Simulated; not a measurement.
# Input and output of a self-consistent single point for CoSb₃ (P1, 16 atoms in the cell) (unnamed code)

Method: PBE, PAW files (plane waves; the unnamed code).

Input:

Unnamed-code input:
```yaml
crystal:
  lattice:
    - [-4.52659500, 4.52659500, 4.52659500]
    - [4.52659500, -4.52659500, 4.52659500]
    - [4.52659500, 4.52659500, -4.52659500]
  atoms:
    - { symbol: Co, position: [-0.00656800, -0.00262400, 0.49906200] }
    - { symbol: Co, position: [0.51380500, 0.50126100, 0.50416100] }
    - { symbol: Co, position: [-0.01090000, 0.49275800, -0.00471600] }
    - { symbol: Co, position: [0.49491500, -0.00766700, -0.00761100] }
    - { symbol: Sb, position: [0.84288000, 0.18330500, 0.33662600] }
    - { symbol: Sb, position: [0.16169800, 0.83468700, 0.66665600] }
    - { symbol: Sb, position: [0.84486300, 0.51963400, 0.67255300] }
    - { symbol: Sb, position: [0.15615800, 0.48676500, 0.33422300] }
    - { symbol: Sb, position: [0.34276800, 0.82837600, 0.17190800] }
    - { symbol: Sb, position: [0.66055700, 0.15225500, 0.81437000] }
    - { symbol: Sb, position: [0.66691500, 0.82843500, 0.51556500] }
    - { symbol: Sb, position: [0.33583900, 0.16835800, 0.50655400] }
    - { symbol: Sb, position: [0.17172600, 0.33305900, 0.83980400] }
    - { symbol: Sb, position: [0.82921100, 0.67945700, 0.17080700] }
    - { symbol: Sb, position: [0.50693300, 0.66723700, 0.83465800] }
    - { symbol: Sb, position: [0.48919800, 0.33470400, 0.14538100] }
kpoints:
  mp_grid:
    grid: [3, 3, 3]
hamiltonian:
  xc: pbe
  pseudopotentials:
    paw: { folder: ./paw }
    kind: paw
scf:
  occupations:
    method: cold
    width: 0.1
output:
  forces: true
  eigenvalues: true
  stress: true
```

The program printed (abridged):

```
WARN basis.ecutwfc = 420 eV, the default
WARN dft: RAYON_NUM_THREADS=1 ignored (pool sized by the plan → 1); use --threads N
Pseudopotentials: kind: paw
Pseudopotential: Co, paw, valence charge 17
Pseudopotential: Sb, paw, valence charge 15
Crystal: 16 atoms, lattice volume = 371.001 Å³
Basis set: ecut = 420 eV, 7155 PW (Γ), exchange–correlation on 108×108×108 points (8 copies of the dense FFT grid, shifted against one another)
Bands: 149, of which v1, the nominal top of the filled ones, is band 124 counted from 1 (123 counted from 0)
Symmetry: 1 space group operations
Space group: P1 (ITA 1), of the structure as read, at distance tolerance 7.2e-5 Å
k-points: 14 of 27 (time reversal used)
Initial density: superposition of atomic densities (chi_scale 0.1, normalization cell, long waves kept (reshape's long-wave potential 0.01 eV rms))
Initial wavefunctions: pseudopotential atomic-orbital guess
Eigensolver: davidson
Functional: x = pbe(κ = 0.804, μ = 0.2195149727645171), c = pbe(β = 0.06672455060314922)
SCF iter   1: F=—  HF=-98346.265866 eV  |F-HF|=—  |Δ(HF+E_count)|=         —  Δρ=2.24e-1  dr2=2.03e2  ethr=3.10e-3  ⟨swp⟩=5.0  Hψ=7520  notcnv=0  defer=92
all-band conjugate gradients solve this SCF's bands
preconditioner: auto → LDOS
SCF iter   2: F=—  HF=-98364.995792 eV  |F-HF|=—  |Δ(HF+E_count)|=    1.87e1  S|Δr|=    0.00e0  Δρ=4.69e-1  dr2=6.55e2  ethr=3.10e-3  ⟨swp⟩=6.3  Hψ=4901  notcnv=0  defer=248  recentre
SCF iter   3: F=—  HF=-98326.196238 eV  |F-HF|=—  |Δ(HF+E_count)|=    3.88e1  S|Δr|=    0.00e0  Δρ=1.16e-1  dr2=5.16e1  ethr=3.10e-3  ⟨swp⟩=4.0  Hψ=4905  notcnv=0  defer=233
SCF iter   4: F=—  HF=-98322.004285 eV  |F-HF|=—  |Δ(HF+E_count)|=    4.19e0  S|Δr|=    0.00e0  Δρ=3.48e-2  dr2=3.35e0  ethr=3.10e-3  ⟨swp⟩=3.1  Hψ=2994  notcnv=0  defer=237
SCF iter   5: F=—  HF=-98321.957652 eV  |F-HF|=—  |Δ(HF+E_count)|=   4.66e-2  S|Δr|=    0.00e0  Δρ=2.88e-2  dr2=2.90e0  ethr=1.35e-3  ⟨swp⟩=2.1  Hψ=2726  notcnv=0  defer=243
SCF iter   6: F=—  HF=-98321.802014 eV  |F-HF|=—  |Δ(HF+E_count)|=   1.56e-1  S|Δr|=    0.00e0  Δρ=4.42e-3  dr2=7.06e-2  ethr=1.17e-3  ⟨swp⟩=2.6  Hψ=2276  notcnv=0  defer=243
SCF iter   7: F=—  HF=-98321.799127 eV  |F-HF|=—  |Δ(HF+E_count)|=   2.89e-3  S|Δr|=    0.00e0  Δρ=3.11e-3  dr2=3.44e-2  ethr=2.85e-5  ⟨swp⟩=2.0  Hψ=2458  notcnv=0  defer=243
SCF iter   8: F=—  HF=-98321.797617 eV  |F-HF|=—  |Δ(HF+E_count)|=   1.51e-3  S|Δr|=    0.00e0  Δρ=1.54e-3  dr2=8.31e-3  ethr=1.39e-5  ⟨swp⟩=2.0  Hψ=2033  notcnv=0  defer=243
SCF iter   9: F=—  HF=-98321.797105 eV  |F-HF|=—  |Δ(HF+E_count)|=   5.11e-4  S|Δr|=    0.00e0  Δρ=5.10e-4  dr2=1.02e-3  ethr=3.35e-6  ⟨swp⟩=2.0  Hψ=2169  notcnv=0  defer=243
SCF iter  10: F=—  HF=-98321.797094 eV  |F-HF|=—  |Δ(HF+E_count)|=   1.13e-5  S|Δr|=    0.00e0  Δρ=1.31e-4  dr2=5.27e-5  ethr=4.10e-7  ⟨swp⟩=1.9  Hψ=2096  notcnv=0  defer=243
SCF iter  11: F=—  HF=-98321.796992 eV  |F-HF|=—  |Δ(HF+E_count)|=   1.02e-4  S|Δr|=    0.00e0  Δρ=4.13e-5  dr2=5.34e-6  ethr=2.12e-8  ⟨swp⟩=1.9  Hψ=2457  notcnv=0  defer=243
SCF iter  12: F=—  HF=-98321.796992 eV  |F-HF|=—  |Δ(HF+E_count)|=   3.79e-7  S|Δr|=    0.00e0  Δρ=2.80e-5  dr2=2.49e-6  ethr=2.15e-9  ⟨swp⟩=2.0  Hψ=2207  notcnv=0  defer=243
SCF iter  13: F=—  HF=-98321.796992 eV  |F-HF|=—  |Δ(HF+E_count)|=   7.91e-8  S|Δr|=    0.00e0  Δρ=1.23e-5  dr2=5.00e-7  ethr=1.01e-9  ⟨swp⟩=2.0  Hψ=2167  notcnv=0  defer=243
SCF iter  14: F=-98321.796992 eV  HF=-98321.796992 eV  |F-HF|=4.07e-10  |Δ(HF+E_count)|=   1.78e-9  S|Δr|=    0.00e0  Δρ=1.32e-6  dr2=4.91e-9  ethr=4.03e-11  ⟨swp⟩=11.2  Hψ=10514  notcnv=0
WARN: on these k-points the computed levels leave a gap of 0.1877 eV at the electron count, 1.9 widths of the cold smearing (0.1000 eV) …
SCF 1 converged in 14 iterations: F = -98321.796992 eV  dr2 = 4.91e-9
SCF converged after 14 iterations
Stability not checked (fill_not_monotonic)
Free energy (F): -98321.796992 eV
Harris-Foulkes:  -98321.796992 eV  (|F-HF|=4.07e-10)
Internal energy: -98321.796809 eV  (E = F + TS)
E sigma→0 (E₀):  -98321.796931 eV
Entropy (-TS):   -0.000183 eV (-0.011 meV/atom)
Fermi energy:    12.278707 eV
Step filling:    the computed levels leave a gap of 0.1877 eV = 1.9 smearing widths
--- Per-component energies (eV) ---
  E_band       = -3001.467011
  E_kinetic    = 3147.673284
  E_local      = -34431.772762  (includes V_loc(G=0)·N_el)
  E_nonlocal   = 6439.828073
  E_hartree    = 14988.066509
  E_xc         = -1557.985223
  E_vxc        = -1569.656298  (∫ρ·V_xc dr)
  E_paw        = -60844.830839  (= ΣΔE_a)
  E_vpaw       = -6563.668673  (= ΣTr[D̂ρ^β])
  E_aug_tail   = 0.001612  (compensation charges beyond the density's cutoff)
  E_ewald      = -26062.777463
  E_smearing   = -0.000183  (= −TS)
  E_closure    = 0.000000  (closes the sum)
  Σ components = -98321.796992   (vs F -98321.796992, Δ=0.00e0)
--- Forces (eV/Å), atoms counted from 1 ---
  atom   1  Co     0.54236639     0.19198393     0.42732204
  atom   2  Co     0.10878661    -0.98783084    -1.05486597
  atom   3  Co     0.16878612     0.44147974     0.46560695
  atom   4  Co     0.43982591     0.09250941     0.52028955
  atom   5  Sb    -0.09769401    -0.06367648    -0.72642930
  atom   6  Sb    -0.24850251     0.27555358    -0.41232287
  atom   7  Sb    -0.39654997     0.54729202    -0.01005161
  atom   8  Sb    -0.04696831    -0.20006341     0.59612330
  atom   9  Sb     0.91094047    -0.29858516    -0.24147376
  atom  10  Sb     0.42933793     0.32706953    -0.07194519
  atom  11  Sb     0.08278480    -0.54644752     1.06039911
  atom  12  Sb    -1.12824253    -0.21203669     0.10443800
  atom  13  Sb     0.11157457    -0.46173129    -0.05373156
  atom  14  Sb    -1.17629674    -0.42860029    -0.07506162
  atom  15  Sb     0.16445186     0.43948160    -0.18991486
  atom  16  Sb     0.13540415     0.88360419    -0.33836819
  max |Σ_I F_I| component: 1.40e-5 eV/Å
--- Stress (GPa, compression-positive) ---
        1.669570      -0.067336       0.362446
       -0.067335       2.695016      -0.023609
        0.362447      -0.023609       2.969521
  P = ⅓ Tr σ = 2.4447 GPa (24.447 kbar)
  The stress holds the Pulay correction. Without it, at fixed plane waves, as pw.x and ABINIT print it: P = 2.4099 GPa
--- Band table (eV; the first three rows and the last of 14) ---
  k-point 0: bands = ["-82.5548", "-82.5486", "-82.4692", "-82.4320", "-45.9337", "-45.9266", "-45.8921", "-45.8777", "-45.8413", "-45.8262", "-45.8030", "-45.7894", "-45.7862", "-45.7731", "-45.6830", "-45.6710", "-16.9372", "-16.9232", "-16.9115", [...]
  k-point 1: bands = ["-82.5548", "-82.5486", "-82.4692", "-82.4320", "-45.9337", "-45.9266", "-45.8921", "-45.8777", "-45.8413", "-45.8262", "-45.8030", "-45.7894", "-45.7862", "-45.7731", "-45.6830", "-45.6710", "-16.9362", "-16.9233", "-16.9132", [...]
  k-point 2: bands = ["-82.5548", "-82.5486", "-82.4692", "-82.4320", "-45.9337", "-45.9266", "-45.8921", "-45.8777", "-45.8413", "-45.8262", "-45.8030", "-45.7894", "-45.7862", "-45.7731", "-45.6830", "-45.6710", "-16.9370", "-16.9216", "-16.9143", [...]
  k-point 13: bands = ["-82.5548", "-82.5486", "-82.4692", "-82.4320", "-45.9337", "-45.9266", "-45.8921", "-45.8777", "-45.8413", "-45.8262", "-45.8030", "-45.7894", "-45.7862", "-45.7731", "-45.6830", "-45.6710", "-16.9385", "-16.9209", [...]
```

The run converged in 14 iterations.

The starting cell comes from a database of computed structures (which also holds hypothetical and non-ambient phases and stackings), without a prior relaxation at this level. Its atoms were displaced at random from the sites of space group no. 204. Spin-orbit coupling is off. Spin polarisation is off. Forces in this geometry exceed 1 eV/Å. The unnamed code's pressure includes its estimate of the finite-basis (Pulay) stress.

Cost on one core of a shared machine: roughly 40 s.
